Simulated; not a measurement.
## PBE against r2SCAN: Ru, uniaxial stress, 5 GPa tension along x

Consider Ru in the hcp (Mg type) structure (space group P6_3/mmc, No. 194; a = 2.7218 Å, c = 4.2939 Å; relaxed with 0.1 eV smearing). Axes: x lies along a and z along c of the hexagonal cell.

(Cell as relaxed with PBE.)

Levels (PAW, earlier PAW set): PBE (420 eV, no spin-orbit coupling); r2SCAN (500 eV, scalar-relativistic without spin-orbit coupling).

Each level relaxes its own structure.

| base | PBE | r2SCAN |
|---|---|---|
| volume per atom | 13.77 Å³ | 13.52 Å³ |
| lattice parameter a | 2.722 Å | 2.706 Å |
| band gap | zero | zero |

Now apply this change: uniaxial stress, 5 GPa tension along x, with the cell and atoms free to relax against it.

| quantity | PBE | r2SCAN |
|---|---|---|
| shortest interatomic distance | 2.657 Å | 2.640 Å |
| strain response (xx, yy, zz) | (+1.09, −0.28, −0.22) % | (+1.02, −0.27, −0.20) % |
| energy relative to the base (free energy F) | +2.4 meV/atom | +2.2 meV/atom |

PBE's shortest interatomic distance lies 0.017 Å above r2SCAN's (0.6 %). Neither level is exact; r2SCAN is the comparison here, not a measurement.

Beyond what the load breaks, stability against distortions was not tested. All final runs are without spin polarisation.
